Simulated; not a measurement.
1T (CdI2-type) PtTe2, treated with r²SCAN (PAW).

Run with plane-wave cutoff 560 eV, 18×18×12 k mesh (along the axes of the cell as run), Fermi–Dirac smearing 0.05 eV, scalar-relativistic PAW data made under PBE.

The cell is scaled about its equilibrium volume:

Shape and atoms are relaxed at each volume.

```csv
V (Å³/atom),P (GPa),c (Å),a (Å)
24.991,1.36,5.300,4.041
25.512,0.57,5.399,4.046
26.032,0.00,5.505,4.047
26.553,-0.37,5.620,4.046
27.074,-0.58,5.740,4.042
```

Note: the cell comes from a level without a dispersion term, which matters for the spacing of layers, chains or molecules.

The program is an electronic-structure code.
